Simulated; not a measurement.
For fluorite HgF₂, LDA (PAW) gives:

- lattice constant a = 5.453 Å
- bulk modulus B0 = 119 GPa
- band gap at the measured cell = 0.69 eV

Question: What does r²SCAN+SOC (plane waves, PAW) give for the same quantities?

Answer: 
- lattice constant a: 5.543 Å (goes up by 1.7 %)
- bulk modulus: 106 GPa (falls by 11 %)
- band gap at the measured cell: 1.07 eV (increases by 0.38 eV)

Changes are worked out from the printed values.

Unless a cell is named, each level is at its own relaxed cell (LDA 13.51, r²SCAN+SOC 14.20 Å³/atom).

Levels without +SOC leave out spin–orbit coupling, which shifts energies and cells of such heavy elements.

Spin–orbit coupling is included only where a level's name says +SOC; with heavier elements it mostly lowers gaps and can invert bands. Density-functional gaps are differences of (generalised) Kohn–Sham levels.

The program's density-functional and Hartree–Fock values are scalar-relativistic unless marked +SOC, with PAW data made under PBE.
